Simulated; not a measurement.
**Effect of biaxial strain +1.20 %, plane normal [001], relaxed out of plane on AlAs**

Start from AlAs in the zinc blende structure (space group F-43m, No. 216; a = 5.7281 Å). Axes: x, y, z lie along the cube axes.

Now apply this change: tensile biaxial strain of 1.20 % in the plane normal to [001], as in epitaxy on a mismatched substrate; the out-of-plane cell vector and the atoms relax.

The values are results of DFT with PBE, PAW potentials and a 420 eV plane-wave cutoff, no SOC, earlier PAW set, not measurements. Settings: 10×10×10 k-points, 0.05 eV Fermi–Dirac smearing.

```json
[
 {"quantity": "volume per atom", "base": "23.49 Å³", "changed": "23.79 Å³", "shift": "+0.293 Å³"},
 {"quantity": "energy relative to the base (free energy F)", "base": "0 meV/atom", "changed": "+2.2 meV/atom", "shift": "+2.2 meV/atom"},
 {"quantity": "pressure (mean of the normal stresses, compression positive)", "base": "0.00 GPa", "changed": "-0.82 GPa", "shift": "-0.82 GPa"},
 {"quantity": "band gap", "base": "1.50 eV", "changed": "1.38 eV", "shift": "-0.12 eV"},
 {"quantity": "gap character", "base": "–", "changed": "indirect, Γ → M", "shift": "–"},
 {"quantity": "smallest direct gap", "base": "1.78 eV", "changed": "1.61 eV", "shift": "-0.17 eV"},
 {"quantity": "electron mass", "base": "0.90 mₑ along k, 0.24 mₑ across (at X)", "changed": "0.97 mₑ along k, 0.25 mₑ across (at X)", "shift": "–"},
 {"quantity": "valence-band top at Γ (three highest levels, from the VBM)", "base": "0.00, 0.00, 0.00 eV", "changed": "0.00, -0.11, -0.11 eV", "shift": "–"},
 {"quantity": "out-of-plane strain", "base": "–", "changed": "-1.14 %", "shift": "–"},
 {"quantity": "ratio −ε⊥/ε∥", "base": "–", "changed": "0.95", "shift": "–"},
 {"quantity": "mean in-plane stress (compression positive)", "base": "–", "changed": "-1.2 GPa", "shift": "–"}
]
```

Final structure (turned so that z lies along the plane normal):

```
CELL_PARAMETERS angstrom
      4.09899     0.00000     0.00000
      0.00000     4.09899     0.00000
      2.04950    -2.04950     2.83141
ATOMIC_POSITIONS crystal
  As 0.25000 0.25000 0.50000
  Al 0.00000 0.00000 0.00000
```

Cost of the whole job for the changed cell (relaxation, final SCF and bands): very roughly 21 core-seconds.

Effective masses come from finite differences of ±0.01 Å⁻¹. Along k means along the line from Γ to the band edge. Stability against distortions was not tested. k-point labels follow each cell's own Brillouin zone.
